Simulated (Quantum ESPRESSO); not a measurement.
# A self-consistent single point of the (100) slab of HgSe (cut from a parent of space group no. 216; 8 atoms in the cell) with Quantum ESPRESSO

Level of theory: LDA (PZ), GBRV 1.5 ultrasoft (LDA) pseudopotentials (plane waves; Quantum ESPRESSO 7.5).

Input:

```fortran
&CONTROL
    calculation = 'scf'
    prefix = 'hgse'
    outdir = './out'
    pseudo_dir = './'
    tprnfor = .true.
    tstress = .true.
/
&SYSTEM
    ibrav = 0
    nat = 8
    ntyp = 2
    ecutwfc = 40
    ecutrho = 200
    occupations = 'smearing'
    smearing = 'mp'
    degauss = 0.0073499
/
&ELECTRONS
    conv_thr = 1.0d-10
    mixing_beta = 0.4
    mixing_mode = 'local-TF'
/
ATOMIC_SPECIES
Hg   200.5920  hg_lda_v1.uspp.F.UPF
Se    78.9710  se_lda_v1.uspp.F.UPF
ATOMIC_POSITIONS {crystal}
Hg    0.0000000000    0.0000000000    0.4661010000
Hg    0.0000000000    0.5000000000    0.3305190000
Hg    0.0000000000    0.0000000000    0.7372700000
Hg    0.0000000000    0.5000000000    0.6016880000
Se    0.5000000000    0.5000000000    0.2627300000
Se    0.5000000000    0.0000000000    0.3983120000
Se    0.5000000000    0.5000000000    0.5338940000
Se    0.5000000000    0.0000000000    0.6694760000
K_POINTS {automatic}
11 11 1  0 0 0
CELL_PARAMETERS {angstrom}
   4.3350760000     0.0000000000     0.0000000000
  -4.3350760000     4.3350760000     0.0000000000
   0.0000000000     0.0000000000    22.8371000000
```

Output, abridged:

```
     Message from routine setup:
     using ibrav=0 with symmetry is DISCOURAGED, use correct ibrav instead
     G-vector sticks info
     --------------------
     sticks:   dense  smooth     PW     G-vecs:    dense   smooth      PW
     Sum        1069     853    241               138319    99081   15437

     bravais-lattice index     =            0
     lattice parameter (alat)  =       8.1921  a.u.
     unit-cell volume          =    2896.2163 (a.u.)^3
     number of atoms/cell      =            8
     number of atomic types    =            2
     number of electrons       =        72.00
     number of Kohn-Sham states=           43
     kinetic-energy cutoff     =      40.0000  Ry
     charge density cutoff     =     200.0000  Ry
     scf convergence threshold =      1.0E-10
     mixing beta               =       0.4000
     number of iterations used =            8  local-TF  mixing
     Exchange-correlation= SLA  PZ   NOGX NOGC
                           (   1   1   0   0   0   0   0)

     crystal axes: (cart. coord. in units of alat)
               a(1) = (   1.000000   0.000000   0.000000 )
               a(2) = (  -1.000000   1.000000   0.000000 )
               a(3) = (   0.000000   0.000000   5.267981 )

     reciprocal axes: (cart. coord. in units 2 pi/alat)
               b(1) = (  1.000000  1.000000 -0.000000 )
               b(2) = (  0.000000  1.000000  0.000000 )
               b(3) = (  0.000000 -0.000000  0.189826 )

     ./hg_lda_v1.uspp.F.UPF
     Pseudo is Ultrasoft + core correction, Zval = 12.0
     Using radial grid of  985 points,  6 beta functions with:
     Q(r) pseudized with  8 coefficients,  rinner =    2.000   2.000   2.000
                                                       2.000   2.000

     ./se_lda_v1.uspp.F.UPF
     Pseudo is Ultrasoft + core correction, Zval =  6.0
     Using radial grid of  877 points,  6 beta functions with:
     Q(r) pseudized with  8 coefficients,  rinner =    1.300   1.300   1.300
                                                       1.300   1.300

     atomic species   valence    mass     pseudopotential
     Hg               12.00   200.59200     Hg( 1.00)
     Se                6.00    78.97100     Se( 1.00)

      4 Sym. Ops. (no inversion) found

   Cartesian axes

     site n.     atom                  positions (alat units)
         1        Hg     tau(   1) = (   0.0000000   0.0000000   2.4554114  )
         2        Hg     tau(   2) = (  -0.5000000   0.5000000   1.7411680  )
         3        Hg     tau(   3) = (   0.0000000   0.0000000   3.8839247  )
         4        Hg     tau(   4) = (  -0.5000000   0.5000000   3.1696812  )
         5        Se     tau(   5) = (   0.0000000   0.5000000   1.3840568  )
         6        Se     tau(   6) = (   0.5000000   0.0000000   2.0983002  )
         7        Se     tau(   7) = (   0.0000000   0.5000000   2.8125437  )
         8        Se     tau(   8) = (   0.5000000   0.0000000   3.5267872  )

     number of k points=    36  Methfessel-Paxton smearing, width (Ry)=  0.0073
                       cart. coord. in units 2pi/alat
        k(    1) = (   0.0000000   0.0000000   0.0000000), wk =   0.0165289
        k(    2) = (   0.0000000   0.0909091   0.0000000), wk =   0.0330579
        k(    3) = (   0.0000000   0.1818182   0.0000000), wk =   0.0330579
   [... 33 lines left out ...]

     Dense  grid:   138319 G-vectors     FFT dimensions: (  40,  54, 200)

     Smooth grid:    99081 G-vectors     FFT dimensions: (  36,  48, 180)

     Initial potential from superposition of free atoms

     starting charge      71.9996, renormalised to      72.0000

     negative rho (up, down):  1.388E-04 0.000E+00

     Self-consistent Calculation

     iteration #  1     ecut=    40.00 Ry     beta= 0.40
     Davidson diagonalization with overlap
     ethr =  1.00E-02,  avg # of iterations =  3.7

     negative rho (up, down):  9.416E-04 0.000E+00

     total energy              =    -602.73783574 Ry
     estimated scf accuracy    <       1.59851069 Ry

     iteration #  2     ecut=    40.00 Ry     beta= 0.40
     Davidson diagonalization with overlap
     ethr =  2.22E-03,  avg # of iterations =  1.0

     negative rho (up, down):  2.867E-02 0.000E+00

     total energy              =    -602.54555375 Ry
     estimated scf accuracy    <       1.23124312 Ry

     iteration #  3     ecut=    40.00 Ry     beta= 0.40
     Davidson diagonalization with overlap
     ethr =  1.71E-03,  avg # of iterations =  2.1

     negative rho (up, down):  9.352E-03 0.000E+00

     total energy              =    -602.64071080 Ry
     estimated scf accuracy    <       3.28337464 Ry

   [... 17 blocks of this kind left out ...]

     iteration # 21     ecut=    40.00 Ry     beta= 0.40
     Davidson diagonalization with overlap
     ethr =  5.67E-13,  avg # of iterations =  4.6

     negative rho (up, down):  2.681E-04 0.000E+00

     total energy              =    -602.70150144 Ry
     estimated scf accuracy    <          1.2E-10 Ry

     iteration # 22     ecut=    40.00 Ry     beta= 0.40
     Davidson diagonalization with overlap
     ethr =  1.68E-13,  avg # of iterations =  3.4

     negative rho (up, down):  2.681E-04 0.000E+00

     End of self-consistent calculation

          k = 0.0000 0.0000 0.0000 ( 12387 PWs)   bands (ev):

   -13.0903 -12.7295 -12.3721 -11.2332  -6.7804  -6.7010  -6.6934  -6.6145
    -6.3910  -6.3108  -6.2953  -6.2529  -6.1015  -6.0829  -5.9258  -5.8640
    -5.8587  -5.8372  -5.8131  -5.7730  -5.7617  -5.5183  -5.4939  -5.2997
    -4.3440  -3.3984  -2.3638  -1.6463  -1.6050  -1.3634  -0.9471  -0.9059
    -0.2266  -0.1557   0.6112   0.6322   0.8051   1.4863   2.4462   3.0846
     3.1711   3.6474   4.2818

          k = 0.0000 0.0909 0.0000 ( 12389 PWs)   bands (ev):

   -13.0735 -12.7176 -12.3640 -11.2283  -6.7595  -6.6986  -6.6885  -6.5899
    -6.3986  -6.3278  -6.2568  -6.2559  -6.1010  -6.0807  -5.9168  -5.8581
    -5.8525  -5.8410  -5.8069  -5.7830  -5.7582  -5.5116  -5.4718  -5.3065
    -4.3517  -3.4550  -2.5129  -1.7237  -1.5989  -1.5728  -0.9266  -0.9188
    -0.2246  -0.0736   0.5154   0.5952   0.7354   1.5512   2.4881   3.2014
     3.2260   3.8063   4.4704

   [... 34 blocks of this kind left out ...]

     the Fermi energy is     0.4647 ev

!    total energy              =    -602.70150144 Ry
     estimated scf accuracy    <          2.4E-11 Ry
     smearing contrib. (-TS)   =      -0.00040219 Ry
     internal energy E=F+TS    =    -602.70109925 Ry

     The total energy is F=E-TS. E is the sum of the following terms:
     one-electron contribution =   -1597.00955979 Ry
     hartree contribution      =     836.61845761 Ry
     xc contribution           =    -271.24299306 Ry
     ewald contribution        =     428.93299599 Ry

     convergence has been achieved in  22 iterations

     negative rho (up, down):  2.681E-04 0.000E+00

     Forces acting on atoms (cartesian axes, Ry/au):

     atom    1 type  1   force =     0.00000000    0.00000000   -0.01168558
     atom    2 type  1   force =     0.00000000    0.00000000   -0.02954198
     atom    3 type  1   force =     0.00000000    0.00000000   -0.01131791
     atom    4 type  1   force =     0.00000000    0.00000000   -0.00893734
     atom    5 type  2   force =     0.00000000    0.00000000    0.03128622
     atom    6 type  2   force =     0.00000000    0.00000000    0.01484086
     atom    7 type  2   force =     0.00000000    0.00000000    0.00870990
     atom    8 type  2   force =     0.00000000    0.00000000    0.00664584

     Total force =     0.050362     Total SCF correction =     0.000012

     negative rho (up, down):  2.681E-04 0.000E+00
          total   stress  (Ry/bohr**3)                   (kbar)     P=      -13.75
  -0.00011025   0.00000000   0.00000000          -16.22        0.00        0.00
   0.00000000  -0.00008279   0.00000000            0.00      -12.18        0.00
   0.00000000   0.00000000  -0.00008746            0.00        0.00      -12.87

   JOB DONE.
```

The run converged in 22 iterations.

The starting cell comes from a database of computed structures (which also holds hypothetical and non-ambient phases and stackings), without a prior relaxation at this level. The slab is cut from that crystal, and its faces are unrelaxed. Its lattice was rescaled in the plane by a random factor within 2.5 % of one. Spin polarisation is off, though cut faces can carry moments; the slab shows no gap. The two faces of this cut differ, and no dipole correction was used.

Cost on one core of a shared machine: roughly 10 min.
